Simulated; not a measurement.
Structure of liquid or glassy (it is in mid-quench) Si30N41Al (periodic cell): The frame is taken from the quench, at a set temperature of 2392 K (mean kinetic temperature of the ramp that ends there 2659 K), run with the CHGNet potential and a short-range wall. N atoms were pushed apart under 1.9 Å during the dynamics, to hinder bonds among them. The volume is set by the preparation, not predicted. It is a model cell: composition and starting density were chosen by hand, and all elements were melted together. The stretch lasted under a few ps.

```
CELL_PARAMETERS angstrom
      9.31844     0.00000     0.00000
      0.00000     9.31844     0.00000
      0.00000     0.00000     9.31844
ATOMIC_POSITIONS crystal
  Si 0.75748 0.18012 0.74007
  Si 0.03965 0.65514 0.79327
  Si 0.88309 0.06481 0.98598
  Si 0.31132 0.88866 0.71464
  Si 0.94004 0.17873 0.44320
  Si 0.89438 0.44651 0.58197
  Si 0.36980 0.59326 0.27705
  Si 0.59565 0.80432 0.70534
  Si 0.67416 0.77917 0.24489
  Si 0.45050 0.52983 0.61394
  Si 0.77620 0.93275 0.47116
  Si 0.57052 0.24333 0.47582
  Si 0.12669 0.92026 0.33610
  Si 0.70120 0.48952 0.34219
  Si 0.94312 0.64572 0.32412
  Si 0.46213 0.01614 0.27175
  Si 0.36716 0.30663 0.27476
  Si 0.90311 0.35789 0.14140
  Si 0.43562 0.82901 0.42879
  Si 0.19326 0.61499 0.45401
  Si 0.34614 0.81684 0.96837
  Si 0.58339 0.37662 0.02105
  Si 0.73689 0.53734 0.81559
  Si 0.13287 0.37397 0.71059
  Si 0.30420 0.55955 0.93838
  Si 0.32908 0.23930 0.75946
  Si 0.13317 0.23751 0.01245
  Si 0.11010 0.40560 0.26337
  Si 0.56672 0.98308 0.98154
  Si 0.81843 0.79962 0.99726
  N  0.36038 0.64223 0.49825
  N  0.03227 0.03137 0.43711
  N  0.42492 0.40192 0.14987
  N  0.95911 0.22711 0.06186
  N  0.85183 0.53702 0.44307
  N  0.46596 0.48012 0.89587
  N  0.76421 0.41561 0.70507
  N  0.19408 0.78287 0.82659
  N  0.58862 0.17481 0.66879
  N  0.90850 0.07533 0.75992
  N  0.25653 0.46129 0.35587
  N  0.42847 0.26373 0.05259
  N  0.70877 0.12591 0.94302
  N  0.95635 0.90885 0.05793
  N  0.07766 0.58488 0.63030
  N  0.26421 0.08863 0.67445
  N  0.83554 0.79697 0.30623
  N  0.01612 0.32062 0.58632
  N  0.29969 0.91630 0.31724
  N  0.58386 0.42136 0.46549
  N  0.33160 0.66036 0.10691
  N  0.43429 0.16410 0.37664
  N  0.65294 0.83707 0.04936
  N  0.59198 0.91049 0.34161
  N  0.50913 0.23695 0.81992
  N  0.09505 0.50326 0.89235
  N  0.48146 0.86747 0.84361
  N  0.76660 0.13279 0.48912
  N  0.18510 0.25648 0.85374
  N  0.35341 0.39830 0.68568
  N  0.59675 0.62674 0.70349
  N  0.07412 0.74088 0.36709
  N  0.71189 0.38941 0.18207
  N  0.42089 0.00539 0.08326
  N  0.44081 0.85444 0.59302
  N  0.85344 0.68726 0.86401
  N  0.75002 0.87569 0.63689
  N  0.59567 0.63539 0.31565
  N  0.19145 0.22872 0.20391
  N  0.00853 0.52059 0.16897
  N  0.94401 0.31679 0.32352
  Al 0.06163 0.02595 0.61403
```

Computed with PBE, scalar-relativistic without spin-orbit coupling (plane waves to 420 eV, PAW). Sampling: the zone centre alone; Fermi-Dirac width 0.1 eV; no spin polarisation.

Problem. What static pressure (without the ions' kinetic part) does the frame have on this sampling and cutoff?

Solution. 7.20 GPa

Problem. Predict the force on each atom.

Solution. 
```
atom     Fx     Fy     Fz
----  -----  -----  -----
Si1    0.15  -0.78   1.28
Si2    1.23   0.56   2.19
Si3    0.89   0.66  -2.62
Si4   -0.71   4.22  -0.94
Si5   -2.15   5.94  -1.47
Si6    0.39   1.60   2.50
Si7    4.57   0.72  -3.22
Si8    0.10   1.20  -3.18
Si9   -2.04  -0.05  -3.17
Si10   4.46  -0.28   0.17
Si11  -1.41   0.16   0.49
Si12   2.50  -2.48   3.92
Si13  -0.92  -1.76  -1.87
Si14  -1.87  -1.04  -0.15
Si15  -4.20  -1.77  -2.71
Si16  -4.06   1.91  -4.25
Si17  -3.55  -5.19   1.09
Si18  -7.03   6.05   5.52
Si19  -1.84  -3.73  -2.81
Si20  -4.33   0.64   3.82
Si21  -0.80  -1.47   3.64
Si22  -0.81   0.80  -0.68
Si23  -4.07   3.38   3.90
Si24   0.15   5.16   2.26
Si25  -0.46  -1.51   1.00
Si26   6.78  -4.21  -0.02
Si27   1.31   0.26   5.49
Si28  -1.13  -4.63   0.42
Si29   1.41   2.95  -2.18
Si30   3.40   1.17   0.24
N31    1.57   0.95  -0.58
N32   -0.24  -1.17  -2.77
N33    1.70   3.57  -1.62
N34    1.47  -6.64  -6.26
N35   -1.19   2.68  -3.02
N36   -0.64   0.48   1.49
N37    3.52  -5.83  -3.28
N38    1.70   1.15  -0.11
N39   -2.36   1.31   0.95
N40    1.42   0.76   0.90
N41   -1.31  -0.85   0.26
N42    1.65   0.58   1.51
N43   -0.80  -2.15   0.45
N44   -1.42   1.12  -1.22
N45   -0.24  -1.59  -2.79
N46   -0.85  -4.19  -0.93
N47    0.69   0.94   1.28
N48    1.02  -4.22  -1.56
N49    4.34  -0.62   1.73
N50   -2.31  -0.98   1.21
N51   -0.88   2.28  -2.65
N52    1.66   1.60   0.13
N53    0.92  -2.22   3.26
N54   -1.27   1.35   1.49
N55    0.41  -2.07  -2.53
N56    2.67   0.05  -1.16
N57   -1.18   1.60   1.51
N58   -0.39  -0.37  -1.82
N59   -1.60   0.29  -0.28
N60   -5.02   0.95  -2.92
N61   -0.60  -1.65  -0.26
N62    7.24   1.44   2.39
N63    1.38  -0.20  -1.48
N64   -0.37  -0.92   0.94
N65    2.00   2.36   4.73
N66    1.23  -1.42  -1.53
N67   -1.24  -0.90  -0.57
N68   -2.70   0.54  -1.67
N69    0.95   2.78  -1.11
N70   -1.14   1.79   0.26
N71    1.95  -1.28   0.17
Al72   2.33   0.23   8.79
```
(forces in eV/Å)
